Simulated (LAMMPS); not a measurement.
Quenches with several potentials: a melt of Cu (fcc) with 75 % of Cu sites Ni, cooled from 2290 K to 300 K at 1e+12 K/s, at zero pressure.

Interatomic potentials used:
- EAM-type CuNi.eam.alloy: classical MD, pair style eam/alloy, file CuNi.eam.alloy (LAMMPS); Onat and Durukanoglu, J Phys Cond Matt, 26, 035404 (2014)
- EAM-type smf7: classical MD, pair style eam, the elements' _smf7.eam files (smf7) (LAMMPS); Foiles, Phys Rev B 32, 7685 (1985)
- EAM-type universal-3 set of Foiles, Baskes and Daw: classical MD, pair style eam, the elements' _u3.eam files (universal-3 set of Foiles, Baskes and Daw) (LAMMPS); Foiles et al, Phys Rev B, 33, 7983 (1986)

```json
[
 {"potential": "EAM-type CuNi.eam.alloy", "state": "crystallised", "density": "8.64 g/cm³ (one sample)", "coordination number of Cu by Ni": "9.3 (counted to 3.06 Å)", "most common Ni-Cu-Ni angle": "at the 3° bin centred on 58.5°, after smoothing over three bins (mean of all 97°)", "rough cost (ms per atom and simulated ps)": "0.3 to 1"},
 {"potential": "EAM-type smf7", "state": "crystallised", "density": "8.65 g/cm³ (one sample)", "coordination number of Cu by Ni": "8.2 (counted to 3.06 Å)", "most common Ni-Cu-Ni angle": "at the 3° bin centred on 58.5°, after smoothing over three bins (mean of all 97°)", "rough cost (ms per atom and simulated ps)": "0.3 to 1"},
 {"potential": "EAM-type universal-3 set of Foiles, Baskes and Daw", "state": "crystallised", "density": "8.76 g/cm³ (one sample)", "coordination number of Cu by Ni": "8.8 (counted to 3.06 Å)", "most common Ni-Cu-Ni angle": "-", "rough cost (ms per atom and simulated ps)": "1 to 3"}
]
```

Costs are rough: whole-run CPU time with set-up and analysis, from shared machines, in bands a factor of about three wide.

Caution: the cell keeps the atom count and shape of the starting crystal, which eases freezing.
